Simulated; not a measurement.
Data:

```
CELL_PARAMETERS angstrom
      0.00000     2.41904     2.44323
      2.41904     0.00000     2.44323
      2.41904     2.41904     0.00000
ATOMIC_POSITIONS crystal
  Be 0.00000 0.00000 0.00000
  S  0.25000 0.25000 0.25000
```

No spin polarisation.

Method: plane-wave PAW DFT at the PBEsol level (unnamed code 420 eV), scalar-relativistic without spin-orbit coupling. k-mesh 12×12×12 (Γ-centred); smearing 0.05 eV (Fermi–Dirac).

Question: What is the computed electron mass?

Answer: 0.79 mₑ along k, 0.28 mₑ across (at X).

Question: Estimate the gap character.

Answer: Indirect, Γ → X.

The cells carry an imposed strain or load. Effective masses come from finite differences of ±0.01 Å⁻¹. Along k means along the line from Γ to the band edge. No phonon test of stability was made. The cell was made from BeS in the zinc blende structure (space group F-43m, No. 216) by this change: uniaxial strain ε_zz = +1.00 %.
